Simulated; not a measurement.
**Lattice parameter c of MoS2 (model structure, started from the 3R-MoS2 type, R3m, No. 160, 3 atoms in the primitive cell; c is that of the hexagonal cell, which spans three layers) at several levels of theory**

No measured value is used here.

| level (code) | value (Å) |
|---|---|
| PBE | 22.025 |
| PBEsol | … |
| PBE-D3(BJ) | 17.994 |

Q: Fill in the missing entries.

A: 
- PBEsol, value (Å): 18.836

The crystal itself was run without spin with PBE, PBEsol, PBE-D3(BJ); a magnetic state was not tried in these runs. The program's density-functional and Hartree–Fock values are scalar-relativistic unless marked +SOC, with PAW data made under PBE.

The starting cell was built from the prototype, not taken from a filed structure; 3R is a known layered polytype of MoS2.
